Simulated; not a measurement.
Take GaSe (space group R3m, No. 160; a cell from a computed database, its experimental status unchecked; layered, stacked along the Cartesian z axis) as the base.

```
CELL_PARAMETERS angstrom
      1.88599     1.08888     7.93155
     -1.88599     1.08888     7.93155
      0.00000    -2.17775     7.93155
ATOMIC_POSITIONS crystal
  Ga 0.05153 0.05153 0.05153
  Ga 0.94884 0.94884 0.94884
  Se 0.76761 0.76761 0.76761
  Se 0.56600 0.56600 0.56600
```

Cartesian axes are those of the cell as printed.

Level of theory: DFT with PBE-D3(BJ), PAW potentials and a 420 eV plane-wave cutoff, scalar-relativistic without spin-orbit coupling, earlier PAW set.

Perturbation: uniaxial strain ε_xx = −0.64 %, all other strain components held at zero; the atoms relax in the strained cell.

**Question.** Predict the stress tensor and what it implies for the stiffness.

**Answer.** Stress of the strained cell less that of the base (GPa, compression positive):
```
   0.63    0.00    0.00
   0.00    0.15    0.02
   0.00    0.02    0.09
```

Then −Δσ_ii/ε with ε = -0.0064 gives relaxed-ion elastic constants: C11 ≈ 98 GPa.

Whether these cells are dynamically stable was not tested.
